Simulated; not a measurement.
Take Mo$_{3}$Te$_{4}$ (space group R-3, No. 148; a = 10.106 Å, c = 11.727 Å (hexagonal axes)) as the base.

Calculations: DFT with PBEsol, PAW potentials and a 420 eV plane-wave cutoff, spin-orbit coupling left out.

One change was made to it. Results:

The volume per atom falls by 0.38 Å³, from 24.70 Å³ to 24.32 Å³; the band gap remains zero.

**Question.** Name the change that was made.
A) pressure −1 GPa
B) pressure 5 GPa
C) pressure 1.5 GPa
D) pressure 3 GPa
E) pressure 0.7 GPa

**Answer.** E, pressure 0.7 GPa. For comparison, the volume per atom in the other runs: pressure 5 GPa gives 22.69 Å³; pressure −1 GPa gives 25.34 Å³; pressure 3 GPa gives 23.33 Å³; pressure 1.5 GPa gives 23.94 Å³.

With Te present, leaving out spin-orbit coupling can change the band edges. Load acts through the strain it causes; cell and atoms are relaxed under it. No phonon test of stability was made. No other phases were tried under pressure. All final runs are without spin polarisation. Mo3Te4 (the Chevrel phase Mo6Te8) is a metal, so the zero gap is expected.
